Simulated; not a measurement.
Surface dipole of O on the unreconstructed (111) surface of fcc Ni, ferromagnetic against coverage, at the site 'hollow Ni-Ni-Ni over Ni at depth 4.0 Å', the lowest in the largest cell among the sites where it stayed whole and in place in three cells or more (slabs this thin don't tell apart sites within some 0.05 eV). Each cell holds one O; the change of the work function counts from the clean slab in the same cell, the adsorption energy from ½ O2(g) (no zero-point or thermal terms).

Computed with PBE (plane waves to 420 eV, PAW).

Slabs of 4 planes (6.0 Å), the lower half held, dipole-corrected, Fermi-Dirac smearing 0.1 eV, no spin-orbit coupling.

```json
[
 {"area an adsorbate A (Å²)": "21.5", "k-mesh": "7x7", "Δφ (eV)": "0.65", "E_ads (eV)": "-2.32", "height (Å)": "1.12", "moment of the cell (μB)": "10.18"},
 {"area an adsorbate A (Å²)": "10.7", "k-mesh": "7x14", "Δφ (eV)": "1.16", "E_ads (eV)": "-1.86", "height (Å)": "1.07", "moment of the cell (μB)": "4.38"},
 {"area an adsorbate A (Å²)": "5.4", "k-mesh": "14x14", "Δφ (eV)": "1.89", "E_ads (eV)": "-0.85", "height (Å)": "1.10", "moment of the cell (μB)": "2.24"}
]
```

### Question
Work out the dipole that each adsorbate adds along the outward normal, from the Helmholtz relation, and say how it changes with coverage.

### Answer
A sheet of dipoles p at n = 1/A per area shifts the vacuum level, Δφ = −e n p/ε₀, so p = −ε₀ A Δφ/e with ε₀ = 0.005526 e/(V·Å) and 1 e·Å = 4.803 D. A = 21.5 Å²: p = -0.077 e·Å = -0.37 D. A = 10.7 Å²: p = -0.069 e·Å = -0.33 D. A = 5.4 Å²: p = -0.056 e·Å = -0.27 D. The dipole points into the surface at the lowest coverage (positive end inward, raising the work function) and keeps 73 % of that size in the densest layer.

Topping's model of dipoles that weaken each other is not fitted: it wants three cells n × n with a clear dipole that keeps its sign and shrinks with coverage.

Binding. From the thinnest to the densest layer E_ads moves by 1.48 eV: binding is weaker in the densest layer. The k-meshes are equally dense in all three cells; the slabs are thin, which leaves some hundredths of an eV open.
